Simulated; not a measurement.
We consider SnC (model structure, started from the zincblende type, F-43m, No. 216, 2 atoms in the cell), described by G0W0@HSE06 (plane waves, hard PAW, contour deformation).

The same calculation (at the PBEsol cell, 15.939 Å³/atom) with different numerical settings; throughout: k mesh 2×2×2:

| run | response cutoff (eV) | empty bands | quasiparticle gap on the mesh (eV) | quasiparticle gap at Γ (eV) | rough time |
|---|---|---|---|---|---|
| 1 | 100 | 133 | 1.103 | 1.409 | 40 core-s |
| 2 | 150 | 244 | 1.227 | 1.443 | 50 core-s |
| 3 | 200 | 376 | 1.283 | 1.449 | 100 core-s |
| 4 | 250 | 526 | 1.312 | 1.452 | 3 core-min |
| 5 | 300 | 691 | 1.330 | 1.454 | 4 core-min |
| 6 | 400 | 1064 | 1.351 | 1.459 | 9 core-min |

In the column quasiparticle gap on the mesh (eV) the first row differs from the last by -0.248 and the next to last by -0.021.

The last row is no converged limit: other settings stay fixed.

Spin–orbit coupling is not included.

Note: filled d or f shells below the valence bands can shift G0W0 gaps through exchange with them, which wasn't tested here. Note: GW on a hybrid start was not checked against another program.

A model structure was made by putting elements into a prototype or built by hand; it is no filed structure, need not be a known phase, and can be a saddle point held by its symmetry.
